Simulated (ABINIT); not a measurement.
A working ABINIT input for ZnTe (F-43m, 2 atoms in the cell) (DFT, PBE, plane waves, PAW (JTH v2.0 PBE PAW)):

```
# ZnTe, JTH v2.0 PBE PAW
pp_dirpath "./"
pseudos "Zn.GGA_PBE-JTH.xml, Te.GGA_PBE-JTH.xml"
acell 4.2296808340 4.2296808340 4.2296808340 Angstrom
rprim
         0.0000000000    0.7071067812    0.7071067812
         0.7071067812    0.0000000000    0.7071067812
         0.7071067812    0.7071067812    0.0000000000
natom 2
ntypat 2
znucl 30 52
typat 1 2
xred
         0.5000000000    0.5000000000    0.5000000000
         0.2500000000    0.2500000000    0.2500000000
ecut 816 eV
pawecutdg 1633 eV
pawxcdev 0
occopt 1
nband 13
kptopt 1
ngkpt 7 7 7
nshiftk 1
shiftk 0 0 0
nstep 80
tolvrs 1.0e-10
diemac 12
prtwf 0
prtden 0
```

The run converged in 19 iterations: free energy E − TS -1977.28 eV; top of the valence band (on the code's own zero) -2.34 eV; gap on the k-point mesh 1.57 eV; pressure 5.45 GPa. Each of these slips is then made, one at a time:

(1)
```diff
+cellcharge 2
-nband 13
+nband 12
```

(2)
```diff
-acell 4.2296808340 4.2296808340 4.2296808340 Angstrom
+acell 4.2296808340 4.2296808340 4.2296808340
```

(3)
```diff
-xred
+xcart
```

Problem. What happens in each case?

Solution. 
(1) An unintended net charge. The run converged in 27 iterations without an error; against the sound input the pressure goes from 5.45 to -7.97 GPa and no clean gap remains on the mesh (filled and empty levels overlap), against 1.57 eV before. With occopt 1 the eight lowest bands stay full at every k-point, so this pressure isn't that of the charged cell's metallic ground state, which needs smeared occupations.

(2) Cell lengths in the wrong unit (bohr against Å). The program stopped before any SCF iteration.
```
PAW SPHERES ARE OVERLAPPING!
There are    28 pairs of overlapping atoms.
The maximum overlap percentage is obtained for the atoms   1 and   2.
| Distance between atoms   1 and   2 is  :   2.59014
| PAW radius of the sphere around atom   1 is:   2.30770
| PAW radius of the sphere around atom   2 is:   2.31107
| This leads to a (voluminal) overlap ra [...]
```

(3) Fractional and Cartesian coordinates mixed up. The program stopped before any SCF iteration.
```
PAW SPHERES ARE OVERLAPPING!
There is one pair of overlapping atoms.
The maximum overlap percentage is obtained for the atoms   1 and   2.
| Distance between atoms   1 and   2 is  :   0.43301
| PAW radius of the sphere around atom   1 is:   2.30770
| PAW radius of the sphere around atom   2 is:   2.31107
| This leads to a (voluminal) overlap ratio  [...]
```

The starting cell comes from a database of computed structures (which also holds hypothetical and non-ambient phases and stackings), without a prior relaxation at this level. Its lattice was rescaled by a random factor within 2.5 % of one. Spin-orbit coupling is off. In the base run, with a pressure of about 5 GPa the cell is away from its equilibrium volume at this level.

Left out of this page: 3 runs of the series outside the window shown, repeating another row's setting, or not comparable; 1 run of the series stopped by limits of time or memory.
